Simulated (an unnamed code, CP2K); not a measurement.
A CP2K input for a self-consistent single point of BaC2 (C2/c, 6 atoms in the cell) (DFT LDA (Pade form), GPW, DZVP-MOLOPT-SR-GTH basis, GTH-PADE potentials (GTH_POTENTIALS)):

```
&GLOBAL
  PROJECT run
  RUN_TYPE ENERGY_FORCE
  PRINT_LEVEL MEDIUM
&END GLOBAL
&FORCE_EVAL
  METHOD Quickstep
  STRESS_TENSOR ANALYTICAL
  &DFT
    BASIS_SET_FILE_NAME BASIS_MOLOPT
    POTENTIAL_FILE_NAME GTH_POTENTIALS
    &QS
      METHOD GPW
      EPS_DEFAULT 1E-11
    &END QS
    &MGRID
      CUTOFF 500
      REL_CUTOFF 60
      NGRIDS 5
    &END MGRID
    &SCF
      SCF_GUESS ATOMIC
      EPS_SCF 1E-7
      MAX_SCF 100
      ADDED_MOS 7
      &DIAGONALIZATION
        ALGORITHM STANDARD
      &END DIAGONALIZATION
      &MIXING
        METHOD BROYDEN_MIXING
        ALPHA 0.4
        NBUFFER 12
        BETA 1.5
      &END MIXING
      &SMEAR ON
        METHOD FERMI_DIRAC
        ELECTRONIC_TEMPERATURE [K] 580.23
      &END SMEAR
    &END SCF
    &KPOINTS
      SCHEME MONKHORST-PACK 5 5 3
    &END KPOINTS
    &XC
      &XC_FUNCTIONAL PADE
      &END XC_FUNCTIONAL
    &END XC
    &PRINT
      &MO
        EIGENVALUES T
        OCCUPATION_NUMBERS T
        NDIGITS 8
        FILENAME mo
        &EACH
          QS_SCF 0
        &END EACH
        ADD_LAST NUMERIC
      &END MO
      &MULLIKEN ON
      &END MULLIKEN
    &END PRINT
  &END DFT
  &SUBSYS
    &CELL
      A 4.44874700 0.00000000 0.00000000
      B 1.95758800 3.99489700 0.00000000
      C -2.40912800 -1.50229700 7.71389300
      PERIODIC XYZ
    &END CELL
    &COORD
      Ba       3.37366793     0.38261725     1.92847325
      Ba       0.62353907     2.10998275     5.78541975
      C        3.28214811     2.89920326     3.43677075
      C        0.71505889    -0.40660326     4.27712225
      C        1.15408972     1.57217709     0.42017575
      C        2.84311728     0.92042291     7.29371725
    &END COORD
    &KIND Ba
      BASIS_SET DZVP-MOLOPT-SR-GTH-q10
      POTENTIAL GTH-PADE-q10
    &END KIND
    &KIND C
      BASIS_SET DZVP-MOLOPT-SR-GTH-q4
      POTENTIAL GTH-PADE-q4
    &END KIND
  &END SUBSYS
  &PRINT
    &FORCES ON
    &END FORCES
    &STRESS_TENSOR ON
    &END STRESS_TENSOR
  &END PRINT
&END FORCE_EVAL
```

Q: Translate this input to the unnamed code.

A: This is the input that was run; spellings and numerical settings could be chosen otherwise.

Unnamed-code input:
```yaml
crystal:
  lattice:
    - [3.774928, -2.353990, 0.000000]
    - [3.774928, 2.353990, 0.000000]
    - [-2.839154, 0.000000, 7.713893]
  atoms:
    - { symbol: Ba, position: [0.810210, 0.189790, 0.250000] }
    - { symbol: Ba, position: [0.189790, 0.810210, 0.750000] }
    - { symbol: C, position: [0.585970, 0.893270, 0.445530] }
    - { symbol: C, position: [0.414030, 0.106730, 0.554470] }
    - { symbol: C, position: [0.106730, 0.414030, 0.054470] }
    - { symbol: C, position: [0.893270, 0.585970, 0.945530] }
kpoints:
  mp_grid:
    grid: [5, 5, 3]
hamiltonian:
  xc: lda
  pseudopotentials:
    paw: { folder: ./paw }
    kind: paw
scf:
  occupations:
    method: fermi_dirac
    width: 0.05 eV
output:
  forces: true
  eigenvalues: true
  stress: true
```

Basis, cutoffs, solver keys and any potentials are the target program's own. This input uses DFT, LDA (PW92), plane waves, PAW files made with PBE. LDA parametrisations can differ slightly between programs.

The starting cell comes from a database of computed structures (which also holds hypothetical and non-ambient phases and stackings), without a prior relaxation at this level. Its lattice was rescaled by a random factor within 2.5 % of one.
